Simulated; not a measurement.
## CsSnI3, pressure series

Consider CsSnI$_{3}$ in the cubic perovskite structure (space group Pm-3m, No. 221; a = 6.031 Å).

Cell and atoms are relaxed at each pressure.

Method: LDA, no SOC.

```tsv
P (GPa)	V (Å³/atom)
0.30	43.264
0.70	42.534
1.51	41.247
3.00	39.331
5.00	37.347
7.50	35.430
10.00	33.915
```

**Question.** Fit a third-order Birch–Murnaghan equation of state.

**Answer.** Least squares on P(V) = (3B₀/2)[(V₀/V)^(7/3) − (V₀/V)^(5/3)]·[1 + (3/4)(B₀′ − 4)((V₀/V)^(2/3) − 1)] gives V₀ = 43.86 Å³/atom, B₀ = 21 GPa and B₀′ = 4.6.

Load acts through the strain it causes; cell and atoms are relaxed under it. Stability against distortions was not tested. Competing high-pressure phases were not computed. All final runs are without spin polarisation. Many cubic perovskites are stable only at high temperature; tilts and polar distortions were not tested.
